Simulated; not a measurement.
SrO₂ (I4/mmm, No. 139; cell taken from a computed entry)

Level of theory: r²SCAN (PAW).

Numerical settings: plane-wave cutoff 500 eV, 16×16×16 k mesh, Fermi–Dirac smearing 0.05 eV, scalar-relativistic PAW data made under PBE.

Cell: relaxed at this level.

- volume per atom: 13.92 Å³/atom
- equilibrium lattice constant a: 3.538 Å
- c axis length: 6.673 Å
- band gap: 3.48 eV (on the SCF k mesh)

Note: the relaxation could not lower the start's symmetry, so the cell can be a saddle point above a distorted one.

Spin–orbit coupling is not included.

Static lattice: no zero-point or thermal effects.

Cost on a shared machine: about 2.4 core-minutes (a rough figure).
